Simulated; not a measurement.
The reference is BP in the zinc blende structure (space group F-43m, No. 216; a = 4.548 Å). Axes: x, y, z lie along the cube axes.

All numbers come from PBE (PAW; 420 eV plane waves; spin-orbit coupling left out).

The change: the cell is stretched by 0.50 % along z with no lateral relaxation; the atoms relax in the strained cell.

Problem. Predict the stress tensor and what it implies for the stiffness.

Solution. Stress of the strained cell less that of the base (GPa, compression positive):
```
  -0.36    0.00    0.00
   0.00   -0.36    0.00
   0.00    0.00   -1.69
```

Then −Δσ_ii/ε with ε = 0.0050 gives relaxed-ion elastic constants: C33 ≈ 338 GPa, C13 ≈ 71 GPa and C23 ≈ 71 GPa.

Whether these cells are dynamically stable was not tested.
